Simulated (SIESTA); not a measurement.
Worked example: self-consistent single point of a (110) slab of CsBr (cut from a parent of space group no. 221; 8 atoms in the cell) in SIESTA.

Level of theory: GGA PBE, numerical atomic orbitals DZP, PseudoDojo PBE standard norm-conserving potentials (rewritten from UPF to PSML) in SIESTA.

The change in words: vacuum of 8 angstrom (first run: 14 Å); Slab.DipoleCorrection: default → vacuum. Reference geometry:
```xyz
8
Lattice="4.2686 0.0000 0.0000 0.0000 6.0366 0.0000 0.0000 0.0000 23.0549" Properties=species:S:1:pos:R:3 pbc="T T T"
Cs     0.0000     3.0183     7.0000
Br     2.1343     0.0000     7.0000
Cs     0.0000     0.0000    10.0183
Br     2.1343     3.0183    10.0183
Cs     0.0000     3.0183    13.0366
Br     2.1343     0.0000    13.0366
Cs     0.0000     0.0000    16.0549
Br     2.1343     3.0183    16.0549
```

Reference input (self-consistent single point, DFT, GGA PBE, numerical atomic orbitals DZP, PseudoDojo PBE standard norm-conserving potentials (rewritten from UPF to PSML)): XC.functional = GGA; XC.authors = PBE; potentials = PseudoDojo PBE standard; PAO.BasisSize = DZP; PAO.EnergyShift = 0.01 Ry; MeshCutoff = 300 Ry; kgrid.MonkhorstPack = 5 4 1; OccupationFunction = FD; ElectronicTemperature = 0.02 eV; MaxSCFIterations = 150; SCF.Mixer.Method = Pulay; SCF.Mixer.Weight = 0.1. This run's input differs from it in these lines:

```diff
@@ -14,3 +14,3 @@
      0.000000000    1.414213492    0.000000000
-     0.000000000    0.000000000    5.401105996
+     0.000000000    0.000000000    3.995478793
 %endblock LatticeVectors
@@ -18,10 +18,10 @@
 %block AtomicCoordinatesAndAtomicSpecies
-     0.000000000    3.018320500    6.999995170  1
-     2.134275000    0.000000000    6.999995170  2
-     0.000000000    0.000000000   10.018295390  1
-     2.134275000    3.018320500   10.018295390  2
-     0.000000000    3.018320500   13.036595610  1
-     2.134275000    0.000000000   13.036595610  2
-     0.000000000    0.000000000   16.054895830  1
-     2.134275000    3.018320500   16.054895830  2
+     0.000000000    3.018320500    4.000005316  1
+     2.134275000    0.000000000    4.000005316  2
+     0.000000000    0.000000000    7.018296420  1
+     2.134275000    3.018320500    7.018296420  2
+     0.000000000    3.018320500   10.036604580  1
+     2.134275000    0.000000000   10.036604580  2
+     0.000000000    0.000000000   13.054895684  1
+     2.134275000    3.018320500   13.054895684  2
 %endblock AtomicCoordinatesAndAtomicSpecies
@@ -40,2 +40,3 @@
 ElectronicTemperature        0.02 eV
+Slab.DipoleCorrection        vacuum
```

Output, abridged:

```
        iscf     Eharris(eV)        E_KS(eV)     FreeEng(eV)     dDmax    Ef(eV) dHmax(eV)
   scf:    1    -4265.750277    -4262.667978    -4262.667978  0.587102 -5.583135  2.974243
   scf:    2    -4263.387537    -4263.035518    -4263.035518  0.023125 -5.750212  2.418808
   scf:    3    -4264.231256    -4263.807595    -4263.807595  0.090136 -3.498934  0.429321
   scf:    4    -4263.822938    -4263.816159    -4263.816159  0.010593 -3.519275  0.385502
   scf:    5    -4263.839794    -4263.829129    -4263.829129  0.012186 -3.737656  0.094022
   [... 4 lines left out ...]
   scf:   10    -4263.831151    -4263.831153    -4263.831153  0.000321 -3.790933  0.003136
   scf:   11    -4263.831155    -4263.831154    -4263.831154  0.000142 -3.792771  0.000183
   scf:   12    -4263.831154    -4263.831154    -4263.831154  0.000019 -3.792822  0.000076
   scf:   13    -4263.831154    -4263.831154    -4263.831154  0.000004 -3.792859  0.000007
SCF Convergence by DM+H criterion
max |DM_out - DM_in|         :     0.0000035678
max |H_out - H_in|      (eV) :     0.0000070717
SCF cycle converged after 13 iterations

Using DM_out to compute the final energy and forces

siesta: E_KS(eV) =            -4263.8312

siesta: E_KS - E_eggbox =     -4263.8312

siesta: Atomic forces (eV/Ang):
     1   -0.000000    0.000000   -0.114381
     2   -0.000000   -0.000000   -0.143402
     3   -0.000000   -0.000000    0.025032
     4   -0.000000    0.000000   -0.016448
     5   -0.000000   -0.000000   -0.025032
     6    0.000000   -0.000000    0.016448
     7    0.000000   -0.000000    0.114381
     8   -0.000000   -0.000000    0.143402
   Tot   -0.000000    0.000000   -0.000000
   Max    0.143402
   Res    0.053653    sqrt( Sum f_i^2 / 3N )
   Max    0.143402    constrained

   [... lines left out ...]
siesta: FreeEng =     -4263.831154
   [... lines left out ...]
siesta:    -0.007050    0.000000   -0.000000
siesta:     0.000000    0.000862   -0.000000
siesta:    -0.000000   -0.000000   -0.004909

siesta: Cell volume =        439.465640 Ang**3

siesta: Pressure (static):
siesta:                Solid            Molecule  Units
siesta:           0.00004029          0.00002122  Ry/Bohr**3
siesta:           0.00369894          0.00194811  eV/Ang**3
siesta:           5.92635155          3.12121534  kBar
```

The run converged in 13 iterations. Against the reference run the free energy hardly moves (within 1 meV/atom), the largest force moves little (0.142 to 0.143 eV/Å) and the gap on the mesh goes from 3.601 to 3.391 eV. The slab is symmetric and has no net dipole, so the dipole correction has nothing to correct: the shift of the gap comes from the thinner vacuum, an artefact of the cell size and not a property of the surface.

The starting cell has typed, rounded lattice constants, without a prior relaxation at this level. The slab is cut from that crystal, and its faces are unrelaxed. Its lattice was rescaled by up to half a per cent. Spin polarisation is off, as suits a closed-shell ionic crystal; a gap of a slab can lie between surface states. Values carry the incompleteness of an atom-centred basis. The basis of the alkali or alkaline-earth atoms may lack their empty d shell, which can raise the gap.

Cost on one core of a shared machine: roughly 50 s.
